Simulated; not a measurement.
# Fe, response to strain

The reference is Fe in the bcc (W type) structure (space group Im-3m, No. 229; ferromagnetic; relaxed with 0.1 eV smearing).

```xyz
1
Lattice="-1.3937 1.3937 1.3937 1.3937 -1.3937 1.3937 1.3937 1.3937 -1.3937" Properties=species:S:1:pos:R:3 pbc="T T T"
Fe     0.0000     0.0000     0.0000
```

Cartesian axes are those of the cell as printed.

Strains are applied to the cell and any free atomic positions relax; under biaxial strain the out-of-plane vector relaxes too; under stress the whole cell relaxes.

All numbers come from PBEsol, PAW, 420 eV (without spin-orbit coupling).

Notes on the quantities. pressure: mean of the normal stresses, compression positive.

```csv
variant,pressure,largest site moment,space group,shortest interatomic distance
base,0.0 GPa,2.12 μB,Im-3m (No. 229),2.414 Å
"biaxial strain +0.24 %, plane normal [001], relaxed out of plane",-0.5 GPa,2.12 μB,I4/mmm (No. 139),2.416 Å
"biaxial strain +1.04 %, plane normal [001], relaxed out of plane",-2.1 GPa,2.14 μB,I4/mmm (No. 139),2.422 Å
isotropic strain −2.99 %,25.2 GPa,1.94 μB,Im-3m (No. 229),2.342 Å
isotropic strain +0.48 %,-3.1 GPa,2.14 μB,Im-3m (No. 229),2.426 Å
uniaxial strain ε_xx = +0.83 %,-1.8 GPa,2.13 μB,I4/mmm (No. 139),2.421 Å
"uniaxial stress, 5 GPa compression along z",–,2.11 μB,I4/mmm (No. 139),2.409 Å
```

The magnetic state is the one reached from the starting moments; the real material's order can differ, and small cells can't hold many antiferromagnetic ones. Beyond what the load breaks, stability against distortions was not tested. The base started in Fmmm and relaxed to Im-3m at this level.
